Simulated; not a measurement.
MgCO3 (R-3c, No. 167), treated with r²SCAN (plane waves, PAW).

Run with plane-wave cutoff 560 eV, 10×10×10 k mesh, Fermi–Dirac smearing 0.01 eV, scalar-relativistic PAW data made under PBE.

Computed at the level's own relaxed cell.

**Question.** What does this level give for the c axis length, bulk modulus, band gap, pressure derivative B′ of the bulk modulus and direct gap at Γ?

**Answer.** 
- c axis length = 14.950 Å
- bulk modulus = 113 GPa
- band gap = 5.82 eV (indirect)
- pressure derivative B′ of the bulk modulus = 4.6
- direct gap at Γ = 6.53 eV

Note: the bulk modulus comes from volumes at which shape and atoms were relaxed.

Computed values are for the static lattice.

Cost on a shared machine: about 28 core-minutes (a rough figure).
